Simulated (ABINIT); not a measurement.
## A self-consistent single point of Li₃Mg (I4/mmm, 4 atoms in the cell) with ABINIT

Level of theory: PBEsol, norm-conserving pseudopotentials (PseudoDojo nc-sr-04 PBEsol standard) (plane waves; ABINIT).

Input:

```
# Li3Mg, PseudoDojo nc-sr-04 PBEsol standard
pp_dirpath "./"
pseudos "Li.upf, Mg.upf"
acell 3*1.0 Angstrom
rprim
        -2.1579300000    2.1579300000    4.2782000000
         2.1579300000   -2.1579300000    4.2782000000
         2.1579300000    2.1579300000   -4.2782000000
natom 4
ntypat 2
znucl 3 12
typat 1 1 1 2
xcart
         0.0000000000    0.0000000000    8.0846263064
         4.0778966961    0.0000000000    4.0423131532
         0.0000000000    4.0778966961    4.0423131532
         0.0000000000    0.0000000000    0.0000000000
ecut 42 Ha
occopt 3
tsmear 0.05 eV
nband 15
kptopt 1
ngkpt 11 11 11
nshiftk 1
shiftk 0 0 0
nstep 80
tolvrs 1.0e-10
prtwf 0
prtden 0
prtvol 1
```

The program printed (abridged):

```
 Symmetries : space group I4/m m m (#139); Bravais tI (body-center tetrag.)

 -outvars: echo values of preprocessed input variables --------
            acell      1.8897261329E+00  1.8897261329E+00  1.8897261329E+00 Bohr
             ecut      4.20000000E+01 Hartree
              ixc     -116133
         kptrlatt       11    0    0      0   11    0      0    0   11
          kptrlen      8.97137277E+01
            natom           4
            nband          15
            ngfft          60      60      60
             nkpt         126
            nstep          80
             nsym          16
           ntypat           2
           occopt           3
            rprim     -2.1579300000E+00  2.1579300000E+00  4.2782000000E+00
                       2.1579300000E+00 -2.1579300000E+00  4.2782000000E+00
                       2.1579300000E+00  2.1579300000E+00 -4.2782000000E+00
          spgroup         139
           tolvrs      1.00000000E-10
           tsmear      1.83746627E-03 Hartree
            typat      1  1  1  2
             xred      5.0000000000E-01  5.0000000000E-01  0.0000000000E+00
                       2.5000000000E-01  7.5000000000E-01  5.0000000000E-01
                       7.5000000000E-01  2.5000000000E-01  5.0000000000E-01
                       0.0000000000E+00  0.0000000000E+00  0.0000000000E+00
            znucl        3.00000   12.00000

== DATASET  1 ==================================================================

 Real(R)+Recip(G) space primitive vectors, cartesian coordinates (Bohr,Bohr^-1):
 R(1)= -4.0778967  4.0778967  8.0846263  G(1)=  0.0000000  0.1226122  0.0618458
 R(2)=  4.0778967 -4.0778967  8.0846263  G(2)=  0.1226122  0.0000000  0.0618458
 R(3)=  4.0778967  4.0778967 -8.0846263  G(3)=  0.1226122  0.1226122  0.0000000
 Unit cell volume ucvol=  5.3776482E+02 bohr^3
 Angles (23,13,12)=  1.31510717E+02  1.31510717E+02  7.10029020E+01 degrees

 getcut: wavevector=  0.0000  0.0000  0.0000  ngfft=  60  60  60
         ecut(hartree)=     42.000   => boxcut(ratio)=   2.07107

12 -116133 1 -1 1944                          pspcod,pspxc,lmax,lloc,mmax
     nproj     2     2

12 -116133 1 -1 1510                          pspcod,pspxc,lmax,lloc,mmax
     nproj     2     2

   3.23141347E+02                                ecore*ucvol(ha*bohr**3)

 newkpt: prtvol=0 or 1, do not print more k-points.
_setup2: Arith. and geom. avg. npw (full set) are    6991.194    6991.183

--- !BeginCycle
solver: {iscf: 7, nstep: 80, nline: 4, wfoptalg: 0, }
tolerances: {tolvrs: 1.00E-10, }
...

     iter   Etot(hartree)      deltaE(h)  residm     vres2
 ETOT  1  -80.735878032354    -8.074E+01 1.927E-01 6.062E+01
 ETOT  2  -80.773117545325    -3.724E-02 4.786E-03 5.929E+00
 ETOT  3  -80.773368587031    -2.510E-04 6.380E-04 2.111E-01
 ETOT  4  -80.773385132776    -1.655E-05 3.745E-04 3.529E-02
 ETOT  5  -80.773388504183    -3.371E-06 9.392E-05 3.454E-04
 ETOT  6  -80.773388526513    -2.233E-08 1.014E-04 4.141E-06
 ETOT  7  -80.773388526820    -3.064E-10 5.506E-05 1.563E-07
 ETOT  8  -80.773388526826    -6.096E-12 5.109E-05 4.247E-09
 ETOT  9  -80.773388526834    -7.830E-12 3.050E-05 3.032E-11

 At SCF step    9       vres2   =  3.03E-11 < tolvrs=  1.00E-10 =>converged.

 Cartesian components of stress tensor (hartree/bohr^3)
  sigma(1 1)= -2.86920796E-06  sigma(3 2)=  0.00000000E+00
  sigma(2 2)= -2.86920796E-06  sigma(3 1)=  0.00000000E+00
  sigma(3 3)= -2.72510708E-06  sigma(2 1)=  0.00000000E+00

 ----iterations are completed or convergence reached----

 reduced coordinates (array xred) for    4 atoms
       0.500000000000      0.500000000000      0.000000000000
       0.250000000000      0.750000000000      0.500000000000
       0.750000000000      0.250000000000      0.500000000000
       0.000000000000      0.000000000000      0.000000000000
 cartesian forces (eV/Angstrom) at end:
    1     -0.00000000000000    -0.00000000000000    -0.00000000000000
    2     -0.00000000000000     0.00000000000000     0.00000000000000
    3      0.00000000000000     0.00000000000000     0.00000000000000
    4     -0.00000000000000    -0.00000000000000    -0.00000000000000
 frms,max,avg= 1.5667352E-29 3.9789978E-29   0.000E+00  0.000E+00  0.000E+00 e/A
 length scales=  1.889726132886  1.889726132886  1.889726132886 bohr
              =  1.000000000000  1.000000000000  1.000000000000 angstroms
 Fermi (or HOMO) energy (hartree) =   0.05398   Average Vxc (hartree)=  -0.27985
 Eigenvalues (hartree) for nkpt= 126  k points:
 kpt#   1, nband= 15, wtk=  0.00075, kpt=  0.0000  0.0000  0.0000 (reduced coord)
  -2.72501   -1.62707   -1.62554   -1.62514   -1.51098   -1.51098   -1.51088   -0.11892
   0.09936    0.16643    0.16643    0.16914    0.16914    0.18403    0.19553
      occupation numbers for kpt#   1
   2.00000    2.00000    2.00000    2.00000    2.00000    2.00000    2.00000    2.00000
   0.00000    0.00000    0.00000    0.00000    0.00000    0.00000    0.00000
 prteigrs : prtvol=0 or 1, do not print more k-points.

--- !EnergyTerms
comment             : Components of total free energy in Hartree
kinetic             :  4.94382858259149E+01
hartree             :  3.02212228085079E+01
xc                  : -1.26478116663234E+01
Ewald energy        : -3.06311736785017E+01
psp_core            :  6.00897149466830E-01
local_psp           : -8.60731146622446E+01
non_local_psp       : -3.16811044039060E+01
internal            : -8.07727986270861E+01
'-kT*entropy'       : -5.89899747630907E-04
total_energy        : -8.07733885268338E+01
total_energy_eV     : -2.19795568087659E+03
band_energy         : -2.43412942023824E+01
...

-Cartesian components of stress tensor (GPa)         [Pressure=  8.3002E-02 GPa]
- sigma(1 1)= -8.44149983E-02  sigma(3 2)=  0.00000000E+00
- sigma(2 2)= -8.44149983E-02  sigma(3 1)=  0.00000000E+00
- sigma(3 3)= -8.01754048E-02  sigma(2 1)=  0.00000000E+00

 Calculation completed.
```

The run converged in 9 iterations.

The starting cell comes from a database of computed structures (which also holds hypothetical and non-ambient phases and stackings), without a prior relaxation at this level.

Cost on one core of a shared machine: roughly 4 min.
